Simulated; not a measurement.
**H on the 1x1 (100) surface of rock-salt MgO (cut with top plane Mg + O), one in a 1x1 cell, started at the site 'bridge Mg-O (span 2.1 Å)'**

Host crystal: rock-salt MgO, with a band gap (PBE, scalar-relativistic without spin-orbit coupling).

Method: PBE (plane waves to 420 eV, PAW).

Set-up: 9 atoms, 6.4 Å thick at the start under the adsorbate (thin: gaps and levels are the slab's own); mesh 6x6x1; 0.01 eV smearing; dipole correction on; 4 atoms held, the rest relaxed; held to the start's symmetry, so lower structures may exist; spin-polarised, ending with about 1.0 μB a cell; orders that need a larger cell were not tried, no spin-orbit, no U, no dispersion correction. At the end H sits between O and Mg, slightly nearer to O, with both distances longer than normal bonds to H. In PBE it is, or lies within 0.03 eV of, the lowest of the starts that converged.

| Quantity | Result |
|---|---|
| adsorption energy against ½ H2(g) | 2.18 eV |
| gap of the slab on its k-mesh | 0.87 eV |
| highest filled level below the top vacuum level | 5.94 eV |
| change of the step from the bottom to the top vacuum level, against the clean slab | 1.64 eV |
| energy released by relaxation | 0.22 eV |
| height of the binding atom over the mean of the host atoms within 0.3 Å of the top one | 1.753 Å |
| magnetic moment of the cell | 1.00 μB |
| nearest host atoms of the binding atom | O at 2.00 Å, Mg at 2.12 Å, Mg at 4.00 Å |
| largest move of a host atom | 0.06 Å |
| cost | around 70 core-seconds (rough) |

A negative adsorption energy means that the adsorbate is more stable on the surface than in its reference.
